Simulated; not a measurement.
Start of a relaxation of (Ba,Sr)TiO3 alloy cell BaSr3Ti4O12 (tetragonal polar perovskite start), prepared with a machine-learned potential:

```xyz
20
Lattice="3.9383 3.9383 4.1003 -3.9383 3.9383 -4.1003 -3.9383 3.9383 4.1003" Properties=species:S:1:pos:R:3 pbc="T T T"
Ti    -1.9576     5.8960     2.3246
Ti    -1.9806     5.9189    -1.7757
Ti    -1.9806     1.9577    -1.7754
Ti    -5.8959     5.9189    -1.7760
Sr    -3.9382     3.9382     0.2809
Sr    -3.9384     3.9383    -3.8194
Ba     0.0000     3.9382     0.2021
Sr    -3.9382     7.8766     0.3272
O     -3.9383     5.9004     2.1675
O      0.0000     1.9434     2.1016
O      0.0000     5.9332     2.1016
O     -0.0001     5.9144     6.2678
O     -1.9949     3.9383     2.1016
O     -5.9144     7.8765     2.1675
O     -1.9434     7.8766     6.2019
O     -1.9622     7.8765     2.1676
O     -1.9043     5.8426     4.1641
O     -2.0340     5.9722     0.0638
O     -2.0340     1.9043     0.0636
O     -5.8426     5.9722     0.0640
```

Level of theory: PBE (plane waves to 420 eV, PAW). Spin–orbit coupling is left out; the runs are not spin-polarised. Its k-point mesh 4×4×4, Fermi–Dirac width 0.01 eV.

Held fixed: nothing of the cell; free forces relaxed under 0.03 eV/Å.

### Question
What does it relax into, and how much energy is released?

### Answer
The energy falls by 0.022 eV, and the end has space group I4mm, which the start had and the run cannot lower.

```xyz
20
Lattice="3.9403 3.9403 4.0458 -3.9403 3.9402 -4.0458 -3.9402 3.9403 4.0458" Properties=species:S:1:pos:R:3 pbc="T T T"
Ti    -1.9638     5.9041     2.2841
Ti    -1.9765     5.9167    -1.7617
Ti    -1.9765     1.9638    -1.7618
Ti    -5.9041     5.9167    -1.7617
Sr    -3.9404     3.9403     0.2587
Sr    -3.9402     3.9401    -3.7871
Ba     0.0000     3.9403     0.1900
Sr    -3.9403     7.8804     0.2713
O     -3.9402     5.9069     2.1226
O      0.0000     1.9489     2.1103
O      0.0000     5.9316     2.1103
O      0.0000     5.9139     6.1684
O     -1.9913     3.9403     2.1103
O     -5.9138     7.8805     2.1226
O     -1.9489     7.8806     6.1561
O     -1.9667     7.8805     2.1226
O     -1.9347     5.8750     4.1225
O     -2.0056     5.9458     0.0767
O     -2.0055     1.9347     0.0767
O     -5.8750     5.9458     0.0767
```
